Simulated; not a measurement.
Strongest site found for F on several surfaces, against ½ F2(g).

All values below come from PBE (plane waves to 420 eV, PAW).

Counted are starts at which the adsorbate stayed whole and on top. Thin slabs; no dispersion, zero-point or thermal terms; negative values mean binding. A star marks a polymorph or high-symmetry phase that is not the 0 K ground state.

```csv
"surface, area an adsorbate",bonded to,E_ads (eV),shortest bond to the host (Å)
"bcc W (110), 14 Å²",2 W,-3.77,2.14
"hexagonal WC (0001) (W on top), 15 Å²",3 W,___,2.23
"bcc Mo (110), 28 Å²",3 Mo,-3.92,2.13
"fcc Cu (111), 23 Å²",3 Cu,___,2.10
"bcc Ta (110), 31 Å²",3 Ta,-4.52,___
"fcc Ni, ferromagnetic (111), 11 Å²",3 Ni,-2.60,1.95
"tetragonal ZrO2* (101) (O on top), 46 Å²",Zr,___,1.93
"bcc W (110), 29 Å²",2 W,-3.78,___
"hexagonal WC (0001) (W on top), 7 Å²",3 W,-3.50,2.28
```

What belongs in the gaps?


- hexagonal WC (0001) (W on top), 15 Å², E_ads (eV): -3.66
- fcc Cu (111), 23 Å², E_ads (eV): -2.68
- bcc Ta (110), 31 Å², shortest bond to the host (Å): 2.26
- tetragonal ZrO2* (101) (O on top), 46 Å², E_ads (eV): -1.85
- bcc W (110), 29 Å², shortest bond to the host (Å): 2.15
